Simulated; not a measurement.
A structure of ZrN(111), Zr-ended-slab on MoS2 (a run towards one local minimum of the spacing) (MoS2 trigonal-prismatic (1H); facing atoms over hollows or bridges; layers strained to one cell) off equilibrium:

```
CELL_PARAMETERS angstrom
      3.15398     0.00000     0.00000
     -1.57699     2.73143     0.00000
      0.00000     0.00000    31.45300
ATOMIC_POSITIONS crystal
  S  0.66667 0.33333 0.28614
  Mo 0.33333 0.66667 0.33574
  S  0.66667 0.33333 0.38534
  Zr 0.33333 0.66667 0.46164
  N  0.66667 0.33333 0.50368
  Zr 0.00000 0.00000 0.54571
  N  0.33333 0.66667 0.58775
  Zr 0.66667 0.33333 0.62978
  N  0.00000 0.00000 0.67182
  Zr 0.33333 0.66667 0.71385
```

Method: PBE+D3(BJ) (plane waves to 420 eV, PAW). Scalar-relativistic, without spin–orbit coupling; the runs are not spin-polarised. Its k-point mesh 15×15×1, Fermi–Dirac width 0.05 eV. A dipole correction is on.

### Question
What forces act on the atoms (eV/Å, in the order given)?

### Answer
```csv
atom,Fx,Fy,Fz
S1,0.000,0.000,-0.349
Mo2,0.000,0.000,-0.532
S3,0.000,0.000,1.923
Zr4,0.000,0.000,-0.736
N5,0.000,0.000,-0.254
Zr6,0.000,0.000,-0.827
N7,0.000,0.000,0.011
Zr8,0.000,0.000,1.005
N9,0.000,0.000,0.161
Zr10,0.000,0.000,-0.401
```
